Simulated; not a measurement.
Start of a relaxation of BP-ML on ZnO-ML (BP-ML is planar boron phosphide; ZnO-ML and BP-ML a predicted or substrate-bound sheet, here free; layers strained to one cell):

```xyz
4
Lattice="3.2711 0.0000 0.0000 -1.6356 2.8329 0.0000 0.0000 0.0000 21.3500" Properties=species:S:1:pos:R:3 pbc="T T T"
Zn     0.0000     1.8886     9.0000
O      1.6356     0.9443     9.0000
B      0.0000     0.0000    12.3500
P      1.6356     0.9443    12.3500
```

Calculation: PBE (plane waves to 420 eV, PAW). Spin–orbit coupling is left out. Its k-point mesh 12×12×1, Fermi–Dirac width 0.01 eV. A dipole correction is on.

Without a dispersion term the force test is met over a range of spacings. Held fixed: the whole cell; free forces relaxed under 0.012 eV/Å.

Task: What does it relax into, and how much energy is released?

Result: The energy falls by 0.054 eV, and the end has space group P3m1, which the start had and the run cannot lower; the largest move of an atom within the cell is 0.557 Å (O2).

```xyz
4
Lattice="3.2711 0.0000 0.0000 -1.6356 2.8329 0.0000 0.0000 0.0000 21.3500" Properties=species:S:1:pos:R:3 pbc="T T T"
Zn     0.0000     1.8886     8.4444
O      1.6356     0.9443     8.4429
B      0.0000     0.0000    12.9067
P      1.6356     0.9443    12.9060
```
